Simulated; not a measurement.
Base system: C (space group Ia-3, No. 206; a = 4.449 Å; a hypothetical phase, not in the database extracts checked). Axes: x, y, z lie along the cube axes.

Perturbation: the symmetric strain tensor [0.0107 -0.0008 -0.0011; -0.0008 -0.0087 0.0054; -0.0011 0.0054 -0.0029]; the atoms relax in the strained cell.

Levels (PAW): PBEsol (420 eV, no spin-orbit coupling); r2SCAN (500 eV, no spin-orbit coupling); HSE06 (420 eV, spin-orbit coupling left out).

One geometry, relaxed with PBEsol, under each level:

| level | band gap | lowest conduction level above the VBM at special points | pressure |
|---|---|---|---|
| PBEsol | 2.20 eV | V 2.20 eV; T 3.68 eV; X 3.72 eV; Y 3.73 eV | 0.64 GPa |
| r2SCAN | 2.46 eV | V 2.46 eV; T 4.00 eV; X 4.03 eV; Y 4.04 eV | 5.06 GPa |
| HSE06 | ___ | ___ | – |

Problem. Give the withheld HSE06 results, with the conduction levels at Γ, T, V and X (Y is not listed for HSE06).

Solution. 
- HSE06, band gap: 3.39 eV
- HSE06, lowest conduction level above the VBM at special points: V 3.39 eV; T 4.97 eV; X 5.00 eV; Γ 6.17 eV

Single points use the geometry relaxed with PBEsol. Their cutoffs differ, which shifts pressures a little. HSE06 gaps are upper bounds (no full band path). Stability against distortions was not tested. k-point labels follow each cell's own Brillouin zone.
